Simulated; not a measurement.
**Al: response to strain**

The parent structure is Al in the fcc (Cu type) structure (space group Fm-3m, No. 225; relaxed with 0.1 eV smearing).

```yaml
crystal:
  lattice:
    - [0.00000, 1.99194, 1.99194]
    - [1.99194, 0.00000, 1.99194]
    - [1.99194, 1.99194, 0.00000]
  atoms:
    - { symbol: Al, position: [0.00000, 0.00000, 0.00000] }
```

Cartesian axes are those of the cell as printed.

Strains are applied to the cell and any free atomic positions relax.

Method: Kohn–Sham DFT with the LDA functional, run with PAW and 420 eV plane waves, spin-orbit coupling left out.

Notes on the quantities. pressure: mean of the normal stresses, compression positive; energy relative to the base: free energy F.

| variant | shortest interatomic distance | pressure | energy relative to the base |
|---|---|---|---|
| base | 2.817 Å | 0.0 GPa | 0 meV/atom |
| tensor shear ε_xy = +0.29 % | 2.809 Å | 0.0 GPa | +0.1 meV/atom |
| tensor shear ε_xy = +2.00 % | 2.761 Å | [?] | +2.6 meV/atom |
| tensor shear ε_xy = +0.57 % | [?] | 0.0 GPa | +0.2 meV/atom |
| tensor shear ε_xy = +1.71 % | 2.769 Å | 0.1 GPa | +1.9 meV/atom |
| tensor shear ε_xy = +1.43 % | 2.777 Å | 0.1 GPa | +1.3 meV/atom |
| tensor shear ε_xy = +1.14 % | [?] | 0.1 GPa | +0.8 meV/atom |
| tensor shear ε_xy = +0.86 % | 2.793 Å | 0.0 GPa | [?] |

What belongs in the blanks?


- tensor shear ε_xy = +2.00 %, pressure: 0.2 GPa
- tensor shear ε_xy = +0.57 %, shortest interatomic distance: 2.801 Å
- tensor shear ε_xy = +1.14 %, shortest interatomic distance: 2.785 Å
- tensor shear ε_xy = +0.86 %, energy relative to the base: +0.4 meV/atom

Of the possible distortions, only this homogeneous shear was tested; it raises the energy.
